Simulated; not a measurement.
Start from Be in the hcp (Mg type) structure (space group P6_3/mmc, No. 194; a = 2.264 Å, c = 3.564 Å).

Calculations: r2SCAN (PAW; 500 eV plane waves; spin-orbit coupling left out).

One change was made to it. Results:

| quantity | base | after |
|---|---|---|
| volume per atom | 7.91 Å³ | 22.60 Å³ |
| space group | P6_3/mmc (No. 194) | P6_3/mmc (No. 194) |
| c/a ratio | 1.574 | 1.633 |

**Question.** Name the change that was made.
(A) Be → C
(B) Be → Si
(C) Be → Fe
(D) Be → Mg

**Answer.** D, Be → Mg. For comparison, the volume per atom in the other runs: Be → Si gives 13.69 Å³; Be → C gives 6.09 Å³; Be → Fe gives 12.19 Å³.

The Fe run is ferromagnetic, with about 2.9 μB per atom; other magnetic orders were not ruled out, and its volume depends on the order. Swap products start from the parent's structure and symmetry; they can be hypothetical, and stability was not tested.
